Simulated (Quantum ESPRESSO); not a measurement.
## Worked example: self-consistent single point of NiTeSe (P3m1, 3 atoms in the cell) in Quantum ESPRESSO

Method: PBEsol, PSlibrary ultrasoft (PBE) pseudopotentials (plane waves; Quantum ESPRESSO).

This input was run:

```fortran
&control
    calculation = 'scf',
    prefix = 'scf',
    outdir = './out',
    pseudo_dir = './',
    tprnfor = .true.,
    tstress = .true.,
/
&system
    ibrav = 4,
    celldm(1) = 6.95277488,
    celldm(3) = 1.3864447845,
    nat = 3,
    ntyp = 3,
    ecutwfc = 50,
    ecutrho = 300,
    occupations = 'smearing',
    smearing = 'fd',
    degauss = 0.0073499,
    input_dft = 'pbesol',
/
&electrons
    conv_thr = 1.0d-10,
    mixing_beta = 0.3,
/
ATOMIC_SPECIES
Ni    58.6934  Ni.pbe-n-rrkjus_psl.1.0.0.UPF
Te   127.6000  Te.pbe-n-rrkjus_psl.1.0.0.UPF
Se    78.9710  Se.pbe-n-rrkjus_psl.1.0.0.UPF
ATOMIC_POSITIONS crystal
Ni    0.00000000    0.00000000    0.01287000
Te    0.66666667    0.33333333    0.74931000
Se    0.33333333    0.66666667    0.23782000
K_POINTS automatic
7 7 5  0 0 0
```

Output, abridged:

```
     file Ni.pbe-n-rrkjus_psl.1.0.0.UPF: wavefunction(s)  3D renormalized
     file Te.pbe-n-rrkjus_psl.1.0.0.UPF: wavefunction(s)  5S renormalized
     G-vector sticks info
     --------------------
     sticks:   dense  smooth     PW     G-vecs:    dense   smooth      PW
     Sum        1003     673    199                35471    19291    3101

     bravais-lattice index     =            4
     lattice parameter (alat)  =       6.9528  a.u.
     unit-cell volume          =     403.5596 (a.u.)^3
     number of atoms/cell      =            3
     number of atomic types    =            3
     number of electrons       =        22.00
     number of Kohn-Sham states=           15
     kinetic-energy cutoff     =      50.0000  Ry
     charge density cutoff     =     300.0000  Ry
     scf convergence threshold =      1.0E-10
     mixing beta               =       0.3000
     number of iterations used =            8  plain     mixing
     Exchange-correlation= PBESOL
                           (   1   4  10   8   0   0   0)

     crystal axes: (cart. coord. in units of alat)
               a(1) = (   1.000000   0.000000   0.000000 )
               a(2) = (  -0.500000   0.866025   0.000000 )
               a(3) = (   0.000000   0.000000   1.386445 )

     reciprocal axes: (cart. coord. in units 2 pi/alat)
               b(1) = (  1.000000  0.577350 -0.000000 )
               b(2) = (  0.000000  1.154701  0.000000 )
               b(3) = (  0.000000 -0.000000  0.721269 )

     ./Ni.pbe-n-rrkjus_psl.1.0.0.UPF
     Pseudo is Ultrasoft + core correction, Zval = 10.0
     Using radial grid of 1195 points,  6 beta functions with:
     Q(r) pseudized with 0 coefficients

     ./Te.pbe-n-rrkjus_psl.1.0.0.UPF
     Pseudo is Ultrasoft + core correction, Zval =  6.0
     Using radial grid of 1245 points,  6 beta functions with:
     Q(r) pseudized with 0 coefficients

     ./Se.pbe-n-rrkjus_psl.1.0.0.UPF
     Pseudo is Ultrasoft + core correction, Zval =  6.0
     Using radial grid of 1211 points,  4 beta functions with:
     Q(r) pseudized with 0 coefficients

     atomic species   valence    mass     pseudopotential
     Ni               10.00    58.69340     Ni( 1.00)
     Te                6.00   127.60000     Te( 1.00)
     Se                6.00    78.97100     Se( 1.00)

      6 Sym. Ops. (no inversion) found

   Cartesian axes

     site n.     atom                  positions (alat units)
         1        Ni     tau(   1) = (   0.0000000   0.0000000   0.0178435  )
         2        Te     tau(   2) = (   0.5000000   0.2886751   1.0388769  )
         3        Se     tau(   3) = (  -0.0000000   0.5773503   0.3297243  )

     number of k points=    32  Fermi-Dirac smearing, width (Ry)=  0.0073
                       cart. coord. in units 2pi/alat
        k(    1) = (   0.0000000   0.0000000   0.0000000), wk =   0.0081633
        k(    2) = (   0.0000000   0.0000000   0.1442539), wk =   0.0163265
        k(    3) = (   0.0000000   0.0000000   0.2885077), wk =   0.0163265
   [... 29 lines left out ...]

     Dense  grid:    35471 G-vectors     FFT dimensions: (  40,  40,  54)

     Smooth grid:    19291 G-vectors     FFT dimensions: (  32,  32,  45)

     Initial potential from superposition of free atoms

     starting charge      21.9995, renormalised to      22.0000

     Self-consistent Calculation

     iteration #  1     ecut=    50.00 Ry     beta= 0.30
     Davidson diagonalization with overlap
     ethr =  1.00E-02,  avg # of iterations =  4.8

     total energy              =    -149.06857785 Ry
     estimated scf accuracy    <       0.85106004 Ry

     iteration #  2     ecut=    50.00 Ry     beta= 0.30
     Davidson diagonalization with overlap
     ethr =  3.87E-03,  avg # of iterations =  2.0

     total energy              =    -149.06607853 Ry
     estimated scf accuracy    <       3.54603230 Ry

     iteration #  3     ecut=    50.00 Ry     beta= 0.30
     Davidson diagonalization with overlap
     ethr =  3.87E-03,  avg # of iterations =  2.0

     total energy              =    -149.37043401 Ry
     estimated scf accuracy    <       0.02753198 Ry

   [... 9 blocks of this kind left out ...]

     iteration # 13     ecut=    50.00 Ry     beta= 0.30
     Davidson diagonalization with overlap
     ethr =  5.85E-11,  avg # of iterations =  2.0

     total energy              =    -149.37411652 Ry
     estimated scf accuracy    <          1.9E-09 Ry

     iteration # 14     ecut=    50.00 Ry     beta= 0.30
     Davidson diagonalization with overlap
     ethr =  8.45E-12,  avg # of iterations =  1.4

     End of self-consistent calculation

          k = 0.0000 0.0000 0.0000 (  2391 PWs)   bands (ev):

    -5.8114  -2.3205   2.7080   5.0441   5.0441   6.7745   6.7745   7.3654
     9.1474   9.1474  10.4299  10.4299  11.0357  12.8153  15.2324

          k = 0.0000 0.0000 0.1443 (  2392 PWs)   bands (ev):

    -5.6579  -2.8028   3.4846   5.0721   5.0721   6.7681   6.7681   7.3436
     8.9942   8.9942  10.0907  10.6439  10.6439  13.1544  15.5800

   [... 30 blocks of this kind left out ...]

     the Fermi energy is     9.1067 ev

!    total energy              =    -149.37411652 Ry
     estimated scf accuracy    <          4.6E-11 Ry
     smearing contrib. (-TS)   =      -0.00330079 Ry
     internal energy E=F+TS    =    -149.37081573 Ry

     The total energy is F=E-TS. E is the sum of the following terms:
     one-electron contribution =     -39.39371109 Ry
     hartree contribution      =      39.92744915 Ry
     xc contribution           =     -64.20594293 Ry
     ewald contribution        =     -85.69861087 Ry

     convergence has been achieved in  14 iterations

     Forces acting on atoms (cartesian axes, Ry/au):

     atom    1 type  1   force =     0.00000000    0.00000000    0.00582252
     atom    2 type  2   force =     0.00000000    0.00000000   -0.01377090
     atom    3 type  3   force =     0.00000000    0.00000000    0.00794838

     Total force =     0.016933     Total SCF correction =     0.000008

          total   stress  (Ry/bohr**3)                   (kbar)     P=        5.01
   0.00007214   0.00000000   0.00000000           10.61        0.00        0.00
   0.00000000   0.00007214  -0.00000000            0.00       10.61       -0.00
   0.00000000  -0.00000000  -0.00004202            0.00       -0.00       -6.18

   JOB DONE.
```

The run converged in 14 iterations.

The starting cell comes from a database of computed structures (which also holds hypothetical and non-ambient phases and stackings), without a prior relaxation at this level. Its lattice was rescaled by a random factor within 2.5 % of one. Spin polarisation is off, so a magnetic state, if there is one, cannot be reached.

Cost on one core of a shared machine: roughly 50 s.
